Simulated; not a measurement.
The starting structures come from a database of crystals and need not be the phases stable at ambient conditions.

Data:

```
B
1.0
    4.89839     0.00000     0.00000
   -2.44920     4.24213     0.00000
    2.44920     1.41404     4.17472
B
12
Cartesian
  2.44920   2.41994   2.81472
  2.44919   3.23624   1.36000
  4.02726   5.15323   2.81472
  0.87113   0.50295   1.36000
  0.87113   5.15323   2.81472
  4.02726   0.50295   1.36000
  0.00000   1.66552   0.30375
  4.89839   3.99066   3.87097
  1.00681   3.40937   0.30375
  3.89157   2.24680   3.87097
 -1.00682   3.40937   0.30375
  5.90521   2.24680   3.87097
```

Space group of this cell: R-3m. The cell is taken as given.

All values below come from r2SCAN (plane waves, PAW).

The current runs along the normal of the first two printed vectors; no spin-orbit coupling. Scaled by the factor s: both lengths across the current (ions clamped). The meshes follow the cell: 10×10×10 and 12×12 across at s = 0.98, 8×8×8 and 12×12 across at s = 1.00, 8×8×8 and 12×12 across at s = 1.02. κ is read at the point nearest mid-gap on an energy grid with steps of 0.08 to 0.10 eV: 0.68, 0.855 and 0.85 eV above the valence top at s = 0.98, 1.00 and 1.02. This makes the slope approximate.

```json
[
 {"s": "0.98", "mean pressure (GPa)": "10.3", "slowest mid-gap decay constant κ (1/Å)": "?"},
 {"s": "1.00", "mean pressure (GPa)": "-0.2", "slowest mid-gap decay constant κ (1/Å)": "0.240"},
 {"s": "1.02", "mean pressure (GPa)": "-9.1", "slowest mid-gap decay constant κ (1/Å)": "0.250"}
]
```

Task: Take the slope of the slowest mid-gap decay constant κ against ln s from the two given rows, extrapolate to s = 0.98, and say what the run there gives.

Result: Slope = (0.250 − 0.240) / ln 1.02 = 0.505 1/Å. The line gives 0.240 + (0.505) × ln 0.98 = 0.230 1/Å. The run gives 0.228 1/Å, 0.002 1/Å under the line. So small a difference can come from the energy grid and is no evidence of curvature.
